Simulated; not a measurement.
Point defect Te vacancy (broken-bond start) in zinc-blende CdTe

Computed with PBE, PAW (plane waves to 420 eV). Cell and caveats: 64-site cell; 2×2×2 shifted k-points; start: the Te site; a neighbour pushed 0.95 Å away from the vacancy; host gap 0.58 eV; charged states image-corrected; no spin–orbit coupling; not converged in cell size; relaxed from one start, so a lower configuration may exist.

Neighbours after relaxation, in Å: of the emptied site: Cd 3.55, Cd 3.56, Cd 3.56, Cd 3.56 (the shell may go on).

No formation energy is given, since the only charge state obtained (+1) is not settled in this cell. Chemical conditions: Cd-rich (Δμ(Te) = -0.93 eV; only phases computed here count, gases as isolated molecules at 0 K); Te-rich (Δμ(Te) = 0.00 eV; only phases computed here count, gases as isolated molecules at 0 K). Reference phases: Te: trigonal Te.

```csv
charge,moment (μB),largest move off a lattice site (Å),image correction with alignment (eV)
+1†,quenched,0.69,-0.04
```

† Not settled in this cell, so no level is given: charge +1: a level filled in part, carriers not clearly localised.

Starting moments that weren't kept: charge +1 began with 1 μB and ended with 0.0.

No usable result was obtained for charge +2, 0.
